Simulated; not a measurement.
Fermi-surface figures of metals: compounds that share space group P6_3/mmc and stoichiometry, the program with PBEsol, rigid bands; geometry: cell and atoms relaxed with PBEsol.

```
Compound  volume per atom (Å³)  density of states at the Fermi level per atom  Drude plasma energy  root-mean-square Fermi velocity
--------  --------------------  ---------------------------------------------  -------------------  -------------------------------
Zn                        14.5                                 0.20 states/eV               9.2 eV                    15.2 ×10⁵ m/s
Ti                        16.7                                            [?]               4.0 eV                     3.3 ×10⁵ m/s
Cd                        21.2                                 0.23 states/eV                  [?]                    15.3 ×10⁵ m/s
Ru                        13.3                                 0.78 states/eV               8.9 eV                     7.2 ×10⁵ m/s
Os                        13.9                                 0.59 states/eV               8.6 eV                     8.2 ×10⁵ m/s
Zr                        22.5                                            [?]               4.2 eV                              [?]
Hf                        21.6                                 0.69 states/eV               4.2 eV                     4.6 ×10⁵ m/s
```

Q: Fill in the missing entries.

A: 
- Ti, density of states at the Fermi level per atom: 0.91 states/eV
- Cd, Drude plasma energy: 8.1 eV
- Zr, density of states at the Fermi level per atom: 1.00 states/eV
- Zr, root-mean-square Fermi velocity: 3.9 ×10⁵ m/s

Metals at this level; values at 300 K, both spins, means over directions. As a rough test of the mesh, the Fermi surface's area from every second k point differs by up to 13 %. Spin-orbit coupling is left out.

The missing spin-orbit coupling matters most for Hf (P6_3/mmc), Os (P6_3/mmc).
